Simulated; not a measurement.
Band offset of GaAs/AlAs (11-20) on GaAs by the potential line-up, from a (11-20) superlattice of 7 layers of GaAs and 7 of AlAs (both in the wurtzite type), in-plane lattice that of GaAs; the cell holds Ga14As28Al14 (GaAs and AlAs held in this type, which need not be the stable form). Offsets are the edge of AlAs less that of GaAs.

Levels used, each named beside its values: PBE (plane waves to 420 eV, PAW); HSE06 (plane waves to 420 eV, PAW). Geometries and values that name no level are of the first. Scalar-relativistic, without spin–orbit coupling; PBE gaps are too small against experiment. Its k-point mesh 5×5×1, Fermi–Dirac width 0.01 eV. HSE06 ran on meshes of its own (3×3×1, 3×3×5); its edges and gaps are taken over the mesh and over extra points off it, mostly where PBE has its edges.

| quantity (eV) | GaAs | AlAs |
|---|---|---|
| valence edge over the bulk's mean potential (HSE06) | 1.297 | 0.710 |
| conduction edge over the same (HSE06) | 2.305 | 3.038 |

In the superlattice the mean electrostatic potential energy in AlAs lies +0.125 eV against that in GaAs (PBE).

Work out the offsets and the type of alignment.

Valence: 0.710 − (1.297) + (+0.125) = -0.46 eV. Conduction: 3.038 − (2.305) + (+0.125) = +0.86 eV. The junction is type I (straddling).
